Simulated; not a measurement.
CdGa2Se4: response to strain

Base system: CdGa$_{2}$Se$_{4}$ (space group I-4, No. 82).

```yaml
crystal:
  lattice:
    - [-2.93405, 2.93405, 5.48938]
    - [2.93405, -2.93405, 5.48938]
    - [2.93405, 2.93405, -5.48938]
  atoms:
    - { symbol: Se, position: [0.39951, 0.41032, 0.53414] }
    - { symbol: Se, position: [0.58968, 0.12383, 0.98919] }
    - { symbol: Se, position: [0.87617, 0.86537, 0.46586] }
    - { symbol: Se, position: [0.13463, 0.60049, 0.01081] }
    - { symbol: Ga, position: [0.75000, 0.25000, 0.50000] }
    - { symbol: Ga, position: [0.50000, 0.50000, 0.00000] }
    - { symbol: Cd, position: [0.00000, 0.00000, 0.00000] }
```

Cartesian axes are those of the cell as printed.

Strains are applied to the cell and any free atomic positions relax.

Calculations: PBE (PAW; 420 eV plane waves; no SOC).

Notes on the quantities. pressure: mean of the normal stresses, compression positive; energy relative to the base: free energy F.

```csv
variant,largest internal atomic displacement,band gap,pressure,energy relative to the base,volume per atom
base,–,1.34 eV,-0.01 GPa,0 meV/atom,27.00 Å³
uniaxial strain ε_xx = +0.75 %,0.011 Å,1.32 eV,-0.23 GPa,+0.2 meV/atom,27.21 Å³
uniaxial strain ε_xx = +1.50 %,0.021 Å,1.29 eV,-0.45 GPa,+0.9 meV/atom,27.41 Å³
uniaxial strain ε_xx = +2.25 %,0.032 Å,1.27 eV,-0.65 GPa,+2.0 meV/atom,27.61 Å³
```

Stability against distortions was not tested.
